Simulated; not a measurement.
Worked example: self-consistent single point of CaSi₃Ir (I4mm, 5 atoms in the cell) in the unnamed code.

Method: LDA (PW92), default PAW files made with PBE (plane waves; the unnamed code).

The change in words: lattice scaled by 1.03; basis.ecutwfc: 420 eV → 250 eV. Reference geometry:
```
CELL_PARAMETERS angstrom
     -2.09450     2.09450     4.94328
      2.09450    -2.09450     4.94328
      2.09450     2.09450    -4.94328
ATOMIC_POSITIONS crystal
  Ca 0.99997 0.99997 0.00000
  Si 0.40895 0.40895 0.00000
  Si 0.25904 0.75904 0.50000
  Si 0.75904 0.25904 0.50000
  Ir 0.64712 0.64712 0.00000
```

Reference input (self-consistent single point, DFT, LDA (PW92), plane waves, default PAW files made with PBE): basis.ecutwfc = 420 eV; kpoints.mp_grid.grid = 12 12 12; kpoints.mp_grid.shift = 0.5 0.5 0.5; hamiltonian.xc = lda; hamiltonian.pseudopotentials = {kind: paw} (the program's default PAW files); scf.occupations.method = cold; scf.occupations.width = 0.2 eV. This run's input differs from it in these lines:

Unnamed-code input:
```diff
@@ -3,13 +3,13 @@
   lattice:
-    - [-2.09450500, 2.09450500, 4.94328000]
-    - [2.09450500, -2.09450500, 4.94328000]
-    - [2.09450500, 2.09450500, -4.94328000]
+    - [-2.15734000, 2.15734000, 5.09157800]
+    - [2.15734000, -2.15734000, 5.09157800]
+    - [2.15734000, 2.15734000, -5.09157800]
   atoms:
-    - { symbol: Ca, position_ang: [0.00000000, -0.00000000, 9.88626340] }
-    - { symbol: Si, position_ang: [-0.00000000, 0.00000000, 4.04310871] }
-    - { symbol: Si, position_ang: [2.09450500, -0.00000000, 2.56101450] }
-    - { symbol: Si, position_ang: [0.00000000, 2.09450500, 2.56101450] }
-    - { symbol: Ir, position_ang: [0.00000000, -0.00000000, 6.39779071] }
+    - { symbol: Ca, position_ang: [0.00000000, -0.00000000, 10.18285051] }
+    - { symbol: Si, position_ang: [-0.00000000, 0.00000000, 4.16440165] }
+    - { symbol: Si, position_ang: [2.15734000, -0.00000000, 2.63784473] }
+    - { symbol: Si, position_ang: [-0.00000000, 2.15734000, 2.63784473] }
+    - { symbol: Ir, position_ang: [0.00000000, -0.00000000, 6.58972391] }
 basis:
-  ecutwfc: 420.0
+  ecutwfc: 250.0
 kpoints:
```

Output, abridged:

```
SCF iter   1: F=—  HF=-15262.963260 eV  |F-HF|=—  |Δ(HF+E_count)|=         —  Δρ=1.89e-2  dr2=1.79e-1  ethr=1.77e-3  ⟨swp⟩=7.0  Hψ=19833  notcnv=0
all-band conjugate gradients solve this SCF's bands
preconditioner: auto → Kerker (q_TF=auto, 2.353 Å⁻¹)
SCF iter   2: F=—  HF=-15262.911558 eV  |F-HF|=—  |Δ(HF+E_count)|=   5.17e-2  S|Δr|=    0.00e0  Δρ=8.91e-3  dr2=3.23e-2  ethr=4.60e-4  ⟨swp⟩=2.0  Hψ=8140  notcnv=0  defer=1
   [... lines left out ...]
SCF iter   5: F=—  HF=-15262.899362 eV  |F-HF|=—  |Δ(HF+E_count)|=   4.00e-5  S|Δr|=    0.00e0  Δρ=9.71e-5  dr2=2.28e-5  ethr=4.57e-7  ⟨swp⟩=2.3  Hψ=5060  notcnv=0  defer=1
SCF iter   6: F=—  HF=-15262.899358 eV  |F-HF|=—  |Δ(HF+E_count)|=   4.32e-6  S|Δr|=    0.00e0  Δρ=1.50e-5  dr2=2.09e-7  ethr=5.84e-8  ⟨swp⟩=2.0  Hψ=5327  notcnv=0  defer=1
SCF iter   7: F=-15262.899358 eV  HF=-15262.899358 eV  |F-HF|=8.08e-9  |Δ(HF+E_count)|=   4.21e-8  S|Δr|=    0.00e0  Δρ=3.79e-6  dr2=1.89e-8  ethr=2.56e-10  ⟨swp⟩=7.8  Hψ=17623  notcnv=0
SCF 1 converged in 7 iterations: F = -15262.899358 eV  dr2 = 1.89e-8
Stability not checked (fill_not_monotonic)
Free energy (F): -15262.899358 eV
Internal energy: -15262.904901 eV  (E = F + TS)
E sigma→0 (E₀):  -15262.901206 eV
Entropy (-TS):   0.005543 eV (1.109 meV/atom)
Fermi energy:    10.086196 eV
--- Forces (eV/Å), atoms counted from 1 ---
  atom   1  Ca    -0.00000000     0.00000000    -0.07392385
  atom   2  Si     0.00000000    -0.00000000     0.39566396
  atom   3  Si    -0.00000000     0.00000000    -0.39687279
  atom   4  Si    -0.00000000    -0.00000000    -0.39687279
  atom   5  Ir     0.00000000     0.00000000     0.47193556
--- Stress (GPa, compression-positive) ---
      -11.793744      -0.000000      -0.000000
       -0.000000     -11.793744      -0.000000
       -0.000000      -0.000000     -13.738092
  P = ⅓ Tr σ = -12.4419 GPa (-124.419 kbar)
  The stress holds the Pulay correction. Without it, at fixed plane waves, as pw.x and ABINIT print it: P = -34.2894 GPa
```

The run converged in 7 iterations. Against the reference run the free energy goes up by 509 meV/atom, the pressure goes from -4.44 to -12.44 GPa and the largest force goes from 0.177 to 0.472 eV/Å.

The starting cell comes from a database of computed structures (which also holds hypothetical and non-ambient phases and stackings), without a prior relaxation at this level. For this run, on top of that: lattice scaled by 1.03. Spin polarisation is off. The unnamed code's pressure includes its estimate of the finite-basis (Pulay) stress. Without the estimate this run gives -34.29 GPa. The cutoff lies below the one recommended for these files.
